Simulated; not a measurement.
# A self-consistent single point of MgSe (I4mm, 2 atoms in the cell) with the unnamed code

Method: PBE (plane waves, PAW; the unnamed code).

Input as run:

Unnamed-code input:
```yaml
crystal:
  lattice:
    - [0.000000, 2.743650, 2.743650]
    - [2.743650, 0.000000, 2.743650]
    - [2.743650, 2.743650, 0.000000]
  atoms:
    - { symbol: Mg, position: [0.009112, 0.009112, -0.009112] }
    - { symbol: Se, position: [0.500000, 0.500000, 0.500000] }
basis:
  ecutwfc: 30.9 Ry
kpoints:
  mp_grid: { grid: [8, 8, 8] }
hamiltonian:
  xc: pbe
  pseudopotentials: { kind: paw }
scf:
  occupations: { method: fermi_dirac, width: 0.0015 Ry }
output:
  forces: true
  eigenvalues: true
  stress: true
```

Log, with long lists cut:

```
WARN dft: RAYON_NUM_THREADS=1 ignored (pool sized by the plan → 1); use --threads N
Pseudopotentials: kind: paw
Pseudopotential: Mg, paw, valence charge 10
Pseudopotential: Se, paw, valence charge 16
Crystal: 2 atoms, lattice volume = 41.306 Å³
Basis set: ecut = 420.4159175005146 eV, 869 PW (Γ), exchange–correlation on 54×54×54 points (8 copies of the dense FFT grid, shifted against one another)
Bands: 17, of which v1, the nominal top of the filled ones, is band 13 counted from 1 (12 counted from 0)
Symmetry: 8 space group operations
Space group: I4mm (ITA 107), of the structure as read, at distance tolerance 3.5e-5 Å
k-points: 59 of 512 (time reversal used)
Initial density: superposition of atomic densities (neutral atoms: chi_scale 0, normalization atom), corrected by the library's trained network
Initial wavefunctions: pseudopotential atomic-orbital guess
Eigensolver: davidson
Functional: x = pbe(κ = 0.804, μ = 0.2195149727645171), c = pbe(β = 0.06672455060314922)
SCF iter   1: F=—  HF=-7395.359706 eV  |F-HF|=—  |Δ(HF+E_count)|=         —  Δρ=7.05e-4  dr2=2.35e-4  ethr=1.77e-3  ⟨swp⟩=6.1  Hψ=4862  notcnv=0
all-band conjugate gradients solve this SCF's bands
preconditioner: auto → none
SCF iter   2: F=—  HF=-7395.359568 eV  |F-HF|=—  |Δ(HF+E_count)|=   1.38e-4  Δρ=5.46e-4  dr2=1.98e-4  ethr=9.04e-7  ⟨swp⟩=2.9  Hψ=2383  notcnv=0
SCF iter   3: F=—  HF=-7395.359546 eV  |F-HF|=—  |Δ(HF+E_count)|=   2.17e-5  Δρ=2.72e-4  dr2=3.61e-5  ethr=7.62e-7  ⟨swp⟩=2.0  Hψ=1463  notcnv=0
SCF iter   4: F=—  HF=-7395.359536 eV  |F-HF|=—  |Δ(HF+E_count)|=   1.05e-5  Δρ=9.46e-5  dr2=4.06e-6  ethr=1.39e-7  ⟨swp⟩=2.0  Hψ=1659  notcnv=0
SCF iter   5: F=—  HF=-7395.359535 eV  |F-HF|=—  |Δ(HF+E_count)|=   9.14e-7  Δρ=2.94e-5  dr2=4.59e-7  ethr=1.56e-8  ⟨swp⟩=2.0  Hψ=1171  notcnv=0
SCF iter   6: F=-7395.359535 eV  HF=-7395.359535 eV  |F-HF|=3.85e-8  |Δ(HF+E_count)|=   1.55e-7  Δρ=7.96e-6  dr2=4.24e-8  ethr=3.85e-10  ⟨swp⟩=5.8  Hψ=4427  notcnv=0
SCF 1 converged in 6 iterations: F = -7395.359535 eV  dr2 = 4.24e-8
SCF converged after 6 iterations
Free energy (F): -7395.359535 eV
Harris-Foulkes:  -7395.359535 eV  (|F-HF|=3.85e-8)
Internal energy: -7395.359535 eV  (E = F + TS)
E sigma→0 (E₀):  -7395.359535 eV
Fermi energy:    8.406547 eV
--- Per-component energies (eV) ---
  E_band       = -706.809431
  E_kinetic    = 196.611727
  E_local      = -3851.376159  (includes V_loc(G=0)·N_el)
  E_nonlocal   = -501.464887
  E_hartree    = 1697.892765
  E_xc         = -134.623421
  E_vxc        = -137.512053  (∫ρ·V_xc dr)
  E_paw        = -2203.542037  (= ΣΔE_a)
  E_vpaw       = 191.155317  (= ΣTr[D̂ρ^β])
  E_aug_tail   = -0.000594  (compensation charges beyond the density's cutoff)
  E_ewald      = -2598.856928
  E_smearing   = -0.000000  (= −TS)
  E_closure    = -0.000000  (closes the sum)
  Σ components = -7395.359535   (vs F -7395.359535, Δ=0.00e0)
--- Forces (eV/Å), atoms counted from 1 ---
  atom   1  Mg    -0.00000000     0.00000000    -0.11107465
  atom   2  Se     0.00000000     0.00000000     0.11104126
  max |Σ_I F_I| component: 3.34e-5 eV/Å
--- Stress (GPa, compression-positive) ---
        0.697012       0.000000       0.000000
        0.000000       0.697012       0.000000
        0.000000       0.000000       0.927387
  P = ⅓ Tr σ = 0.7738 GPa (7.738 kbar)
  The stress holds the Pulay correction. Without it, at fixed plane waves, as pw.x and ABINIT print it: P = 0.7669 GPa
--- Band table (eV; the first three rows and the last of 59) ---
  k-point 0: bands = ["-67.8635", "-38.6712", "-38.6711", "-38.6653", "-38.6652", "-38.6652", "-34.6160", "-34.6160", "-34.6160", "-5.3279", "7.5053", "7.5096", "7.5096", "9.9851", "14.9378", "14.9378", "14.9422"]
  k-point 1: bands = ["-67.8635", "-38.6712", "-38.6711", "-38.6653", "-38.6652", "-38.6652", "-34.6165", "-34.6160", "-34.6160", "-5.1992", "6.3063", "7.4102", "7.4129", "10.9560", "14.6074", "15.1524", "15.1572"]
  k-point 2: bands = ["-67.8635", "-38.6713", "-38.6712", "-38.6652", "-38.6651", "-38.6651", "-34.6176", "-34.6161", "-34.6161", "-4.8555", "4.5521", "7.2004", "7.2029", "11.5739", "14.5713", "14.5744", "15.1788"]
  k-point 58: bands = ["-67.8633", "-38.6713", "-38.6709", "-38.6655", "-38.6646", "-38.6646", "-34.6189", "-34.6172", "-34.6172", "-3.9490", "3.3603", "5.7764", "5.7764", "9.3028", "11.5336", "19.0621", "19.5297"]
```

The run converged in 6 iterations.

The starting cell has typed, rounded lattice constants, without a prior relaxation at this level. Its lattice was rescaled by up to half a per cent. One atom was moved a little off its site on purpose. The unnamed code's pressure includes its estimate of the finite-basis (Pulay) stress.
